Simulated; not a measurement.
The boundary is one mirror-built cell; no search for the lowest one was made.

System: mirror twin boundary on (101) in TiAl (P4/mmm), on a plane of AlTi, the half below it mirrored, in-plane lattice of the filed cell; relaxed on a coarser mesh with the in-plane cell held.

Data:

```xyz
36
Lattice="2.8108 0.0000 0.0000 0.0000 4.9433 0.0000 0.0000 0.0000 41.8612" Properties=species:S:1:pos:R:3 pbc="T T T"
Ti     1.4054     2.4951     1.0058
Al     0.0000    -0.0052     1.0058
Ti     1.4054     4.0618     3.3478
Al     0.0000     1.5904     3.3126
Ti     1.4054     0.7242     5.6533
Al     0.0000     3.1954     5.6564
Ti     1.4054     2.3224     7.9797
Al     0.0000     4.7936     7.9829
Ti     1.4054     3.9206    10.3062
Al     0.0000     1.4485    10.3093
Ti     1.4054     0.5755    12.6327
Al     0.0000     3.0467    12.6358
Ti     1.4054     2.1737    14.9592
Al     0.0000     4.6449    14.9623
Ti     1.4054     3.7751    17.2955
Al     0.0000     1.3055    17.2800
Ti     1.4054     0.4354    19.5945
Al     0.0000     2.9067    19.6297
Ti     1.4054     2.0021    21.9364
Al     0.0000     4.5023    21.9364
Al     0.0000     2.9067    24.2432
Ti     1.4054     0.4354    24.2784
Al     0.0000     1.3055    26.5928
Ti     1.4054     3.7751    26.5773
Al     0.0000     4.6449    28.9105
Ti     1.4054     2.1737    28.9136
Al     0.0000     3.0467    31.2370
Ti     1.4054     0.5755    31.2401
Al     0.0000     1.4485    33.5635
Ti     1.4054     3.9206    33.5666
Al     0.0000     4.7936    35.8900
Ti     1.4054     2.3224    35.8931
Al     0.0000     3.1954    38.2165
Ti     1.4054     0.7242    38.2196
Al     0.0000     1.5904    40.5603
Ti     1.4054     4.0618    40.5251
```

The resistance of the junction is A R = A (h/e²)[1/T − 1/(2N₁) − 1/(2N₂)] a spin, with T the transmission and N₁, N₂ the leads' channels in a cell of area A; the spins conduct in parallel.

Values are means of three energies within 0.05 eV of the Fermi level, on a potential converged at a Fermi-Dirac width of 0.05 eV. Resistances leave out the leads' Sharvin resistance. Spin-orbit coupling is left out.

**Question.** Estimate the specific resistance of the junction and the share of channels that pass that PBE run with an electronic-structure code returns for this system.

**Answer.** AR = 0.61 × 10⁻¹⁵ Ω m²; 66 % of the channels of the narrower lead pass.
